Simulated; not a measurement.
An unnamed-code run: Mg3Sb2 with a change (Mg → Ca); PBEsol (unnamed code), no SOC.

Input:

Unnamed-code input:
```yaml
crystal:
  lattice:
    - [5.2194783529, 0, 0]
    - [-2.6097391764, 4.5202008481, 0]
    - [0, 0, 6.756575372]
  atoms:
    - { symbol: Sb, position: [0.3333333333, 0.6666666667, 0.2128874299] }
    - { symbol: Sb, position: [0.6666666667, 0.3333333333, 0.7871125701] }
    - { symbol: Ca, position: [0, 0, 0] }
    - { symbol: Ca, position: [0.3333333333, 0.6666666667, 0.6834068009] }
    - { symbol: Ca, position: [0.6666666667, 0.3333333333, 0.3165931991] }
basis: { ecutwfc: 420, ecutrho_ratio: 4, xc_grid: 2, fft_grid_basis: typed }
kpoints: { mp_grid: { grid: [10, 10, 7] } }
hamiltonian:
  xc: pbesol
  dispersion: none
  pseudopotentials: { kind: paw }
scf: { occupations: { method: fermi_dirac, width: 0.05 }, convergence: { dr2_threshold: 0.0000000005 } }
output: { forces: true, stress: true }
checkpoint: { write: state.ck, write_every: 1000 }
```

Output:

```
WARN dft: RAYON_NUM_THREADS=2 ignored (pool sized by the plan → 2); use --threads N
Pseudopotentials: kind: paw
Pseudopotential: Sb, paw, valence charge 15
Pseudopotential: Ca, paw, valence charge 10
Functional definition: PBEsol
Crystal: 5 atoms, lattice volume = 159.408 Å³
Basis set: ecut = 420 eV, 3113 PW (Γ), exchange–correlation on 72×72×96 points (8 copies of the dense FFT grid, shifted against one another)
Bands: 35, of which v1, the nominal top of the filled ones, is band 30 counted from 1 (29 counted from 0)
Symmetry: 12 space group operations
Space group: P-3m1 (ITA 164), of the structure as read, at distance tolerance 5.4e-5 Å
k-points: 80 of 700
PAW frozen core: Sb, regenerated for the run's functional, and the local potential with it
PAW frozen core: Ca, regenerated for the run's functional, and the local potential with it
Initial density: superposition of atomic densities (neutral atoms: chi_scale 0, normalization atom), corrected by the library's trained network
Initial wavefunctions: pseudopotential atomic-orbital guess
Eigensolver: davidson
Functional: x = pbesol(κ = 0.804, μ = 0.12345679012345678), c = pbesol(β = 0.046)
SCF iter   1: F=—  HF=-18202.420808 eV  |F-HF|=—  |Δ(HF+E_count)|=         —  Δρ=2.94e-3  dr2=1.69e-2  ethr=1.77e-3  ⟨swp⟩=9.8  Hψ=13970  notcnv=0
all-band conjugate gradients solve this SCF's bands
preconditioner: auto → Resta (q_TF=auto, 2.318 Å⁻¹)
SCF iter   2: F=—  HF=-18202.418277 eV  |F-HF|=—  |Δ(HF+E_count)|=   2.53e-3  Δρ=1.41e-3  dr2=5.14e-3  ethr=2.81e-5  ⟨swp⟩=3.1  Hψ=6241  notcnv=0
SCF iter   3: F=—  HF=-18202.417261 eV  |F-HF|=—  |Δ(HF+E_count)|=   1.02e-3  Δρ=3.19e-4  dr2=2.69e-4  ethr=8.57e-6  ⟨swp⟩=3.0  Hψ=5172  notcnv=0
SCF iter   4: F=—  HF=-18202.417270 eV  |F-HF|=—  |Δ(HF+E_count)|=   9.07e-6  Δρ=1.15e-4  dr2=3.91e-5  ethr=4.48e-7  ⟨swp⟩=3.0  Hψ=5256  notcnv=0
SCF iter   5: F=—  HF=-18202.417271 eV  |F-HF|=—  |Δ(HF+E_count)|=   1.63e-6  Δρ=3.56e-5  dr2=4.27e-6  ethr=6.52e-8  ⟨swp⟩=2.0  Hψ=3459  notcnv=0
SCF iter   6: F=—  HF=-18202.417271 eV  |F-HF|=—  |Δ(HF+E_count)|=   3.10e-7  Δρ=1.17e-5  dr2=4.50e-7  ethr=7.12e-9  ⟨swp⟩=2.9  Hψ=4916  notcnv=0
SCF iter   7: F=—  HF=-18202.417271 eV  |F-HF|=—  |Δ(HF+E_count)|=   2.86e-7  Δρ=3.11e-6  dr2=2.35e-8  ethr=7.50e-10  ⟨swp⟩=2.0  Hψ=3287  notcnv=0
SCF iter   8: F=—  HF=-18202.417271 eV  |F-HF|=—  |Δ(HF+E_count)|=   2.37e-8  Δρ=7.96e-7  dr2=1.26e-9  ethr=3.92e-11  ⟨swp⟩=2.0  Hψ=3448  notcnv=0
SCF iter   9: F=-18202.417271 eV  HF=-18202.417271 eV  |F-HF|=1.09e-11  |Δ(HF+E_count)|=  3.35e-10  Δρ=2.11e-7  dr2=1.13e-10  ethr=1.00e-12  ⟨swp⟩=5.0  Hψ=9601  notcnv=0
SCF 1 converged in 9 iterations: F = -18202.417271 eV  dr2 = 1.13e-10
SCF converged after 9 iterations
Free energy (F): -18202.417271 eV
Harris-Foulkes:  -18202.417271 eV  (|F-HF|=1.09e-11)
Internal energy: -18202.417150 eV  (E = F + TS)
E sigma→0 (E₀):  -18202.417211 eV
Entropy (-TS):   -0.000122 eV (-0.024 meV/atom)
Fermi energy:    7.771995 eV
--- Per-component energies (eV) ---
  E_band       = -812.756379
  E_kinetic    = 1251.312190
  E_local      = -5953.845487  (includes V_loc(G=0)·N_el)
  E_nonlocal   = 924.192231
  E_hartree    = 2430.004133
  E_xc         = -683.287305
  E_vxc        = -705.475429  (∫ρ·V_xc dr)
  E_paw        = -11512.985965  (= ΣΔE_a)
  E_vpaw       = -1188.948277  (= ΣTr[D̂ρ^β])
  E_aug_tail   = -0.000021  (compensation charges beyond the density's cutoff)
  E_ewald      = -4658.827023
  E_core_change = 1.020097  (= ΣΔE_core)
  E_smearing   = -0.000122  (= −TS)
  E_closure    = 0.000000  (closes the sum)
  Σ components = -18202.417271   (vs F -18202.417271, Δ=0.00e0)
  [band-id]    e_kinetic+e_local+e_nonlocal+2·e_hartree+e_vxc+e_vpaw+e_augmentation_tail = -812.756527   (vs E_band -812.756379, Δ=-1.48e-4)
--- Forces (eV/Å), atoms counted from 1 ---
  atom   1  Sb    -0.00000000    -0.00000000     0.00055198
  atom   2  Sb     0.00000000     0.00000000    -0.00055198
  atom   3  Ca     0.00000000    -0.00000000     0.00000000
  atom   4  Ca     0.00000000     0.00000000     0.00006528
  atom   5  Ca    -0.00000000    -0.00000000    -0.00006528
  max |Σ_I F_I| component: 9.69e-18 eV/Å
--- Stress (GPa, compression-positive) ---
       -0.002566       0.000000       0.000000
        0.000000      -0.002566      -0.000000
        0.000000      -0.000000      -0.000453
  P = ⅓ Tr σ = -0.0019 GPa (-0.019 kbar)
  The stress holds the Pulay correction. Without it, at fixed plane waves, as pw.x and ABINIT print it: P = -0.0140 GPa
  The stress includes an estimate of the error left by incomplete SCF convergence (largest component 0.0000 GPa).
--- Band table ---
  band table: none
```

Spin-orbit coupling, missing from the scalar runs, can matter with Sb. No phonon test of stability was made. The cell was made from Mg3Sb2 by this change: Mg → Ca; the result is a hypothetical phase, not in the database extracts checked. Ca3Sb2 changed shape or symmetry markedly on relaxing and may have left the parent's structure type.
